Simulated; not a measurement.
Consider the following.

```
CELL_PARAMETERS angstrom
     -0.06145     2.78348     2.78348
      2.78348    -0.06145     2.78348
      2.78348     2.78348    -0.06145
ATOMIC_POSITIONS crystal
  Ga 0.99831 0.99831 0.99831
  As 0.25169 0.25169 0.25169
```

The numbers are results of r2SCAN with spin-orbit coupling, rigid bands (plane waves, PAW), not measurements. Condition of this run: uniaxial stress along [111] of 3.6 GPa (compression positive) (the target of the relaxation). Geometry: cell and atoms relaxed with PBEsol, then loaded as said.

**Question.** What conductivity effective mass do dilute electrons have at 300 K?

**Answer.** 0.154 mₑ.

**Question.** What conductivity effective mass do dilute holes have at 300 K?

**Answer.** 0.22 mₑ.

**Question.** And the band gap?

**Answer.** 0.85 eV at this level; semilocal functionals usually fall short of the measured gap.

Rigid bands, one relaxation time for all states, no polarons. The masses are from the conductivity averaged over directions; under this stress they differ strongly along and across [111], electrons being heavier along it and holes lighter. Geometry: cell and atoms relaxed with PBEsol.
